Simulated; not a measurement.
# 2 layers of TiS2, started at parallel, shifted by (1/3,2/3) (TiS2 octahedral (1T); facing atoms over hollows or bridges)

All values below come from PBE+D3(BJ) (plane waves to 420 eV, PAW). No spin–orbit coupling; the runs are not spin-polarised. Its k-point mesh 15×15×1, Fermi–Dirac width 0.05 eV. A dipole correction is on.

```
Property                                                               Result
-----------------------------------------------------------  ----------------
gap between facing atomic planes                                       2.95 Å
step of the vacuum level across the stack (top less bottom)           0.00 eV
interaction energy of the frozen layers                          -26.4 meV/Å²
interaction energy without the D3 term at this geometry           +5.1 meV/Å²
work functions of the lower and upper faces                  5.84 and 5.84 eV
```

```xyz
6
Lattice="3.3720 0.0000 0.0000 -1.6860 2.9202 0.0000 0.0000 0.0000 26.8200" Properties=species:S:1:pos:R:3 pbc="T T T"
S      1.6860     0.9734     9.0784
Ti     0.0000     0.0000    10.5101
S      0.0000     1.9468    11.9343
S      0.0000     0.0000    14.8857
Ti     0.0000     1.9468    16.3099
S      1.6860     0.9734    17.7416
```
